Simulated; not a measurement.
Surface energy of the (210) surface of rock-salt CdO in its 1x1 cell (cut with top plane Cd + O, bottom plane Cd + O), outermost plane spacing 1.07 Å in the ideal cut, worked from total energies, which count from the potentials' own zero.

Method: PBE (plane waves to 420 eV, PAW).

Slab: 22 atoms, Cd11O11, 10.7 Å thick at the start; k 6x5x1, smearing 0.025 eV, dipole-corrected; all atoms relaxed; held to the part of the start's symmetry that mesh and held atoms allow; no spin (the face is stoichiometric, with closed-shell ions), no spin-orbit, no U. The slab shows no gap over 0.04 eV on its mesh: PBE closes the gap of CdO, which is really a semiconductor.

```tsv
quantity	value
slab, Cd11O11	-97033.1743 eV
bulk cell, CdO, on the slab's in-plane mesh	-8821.4412 eV
area of one face	25.419 Å²
```

Problem. What surface energy follows, as the mean over the slab's two faces?

Solution. the slab holds N = 11 bulk cells, so E(slab) − N·E(bulk) = 2.679 eV. Divided by 2A = 50.84 Å² this is 52.7 meV/Å², and with 1 eV/Å² = 16.02 J/m², γ = 0.84 J/m².
